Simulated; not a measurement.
Hypothetical CsCl type InP under a change: uniaxial stress, 0.5 GPa compression along z

The parent structure is InP in the CsCl type structure (space group Pm-3m, No. 221; a = 3.4494 Å; a hypothetical phase, not in the database extracts checked; relaxed with 0.1 eV smearing). Axes: x, y, z lie along the cube axes.

Modification: uniaxial stress, 0.5 GPa compression along z; all other stress components relax to zero.

Calculations: PBE, scalar-relativistic without spin-orbit coupling. Γ-centred 17×17×17 mesh, Fermi–Dirac width 0.1 eV.

- Volume per atom = 20.58 Å³ (base 20.52 Å³)
- Space group = P4/mmm (No. 123) (base Pm-3m (No. 221))
- Shortest interatomic distance = 3.005 Å (base 2.987 Å)
- Energy relative to the base (free energy F) = -2.8 meV/atom
- Band gap = zero (base zero)
- Strain response (xx, yy, zz) = (+5.33, +5.33, −9.60) %

The energy falls below that of the unloaded cubic cell, so the cubic cell is not the lowest state along this tetragonal distortion. The large strain is a move to a different, tetragonal structure, not a linear elastic response. Stability under load was not tested beyond the relaxation. The final runs are not spin-polarised.
